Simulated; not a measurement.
Consider the following.

```
PbZrO3
1.0
    4.11484     0.00000     0.00000
    0.00000     2.93084     2.99830
    0.00000    -2.93084     2.99830
Zr Pb O
1 1 3
Direct
  0.50000   0.50757   0.50757
  0.00000   0.95013   0.95013
  0.50000   0.02943   0.56190
  0.50000   0.56190   0.02943
  0.00000   0.55796   0.55796
```

Calculation: PBEsol with spin-orbit coupling, rigid bands (plane waves, PAW). Condition of this run: spin-orbit coupling switched on. Geometry: cell and atoms relaxed with PBEsol.

Task: What conductivity effective mass do dilute electrons have at 300 K?

Result: 0.53 (x), 0.35 (y), 0.41 (z) mₑ.

Task: What conductivity effective mass do dilute holes have at 300 K?

Result: 0.40 (x), 1.07 (y), 0.92 (z) mₑ.

Task: And the band gap?

Result: 2.34 eV at this level; semilocal functionals usually fall short of the measured gap.

Rigid bands, one relaxation time for all states, no polarons.

Formula and space group known from diffraction (Crystallography Open Database), not checked to be the room-temperature form: ZrPbO3 (Amm2).
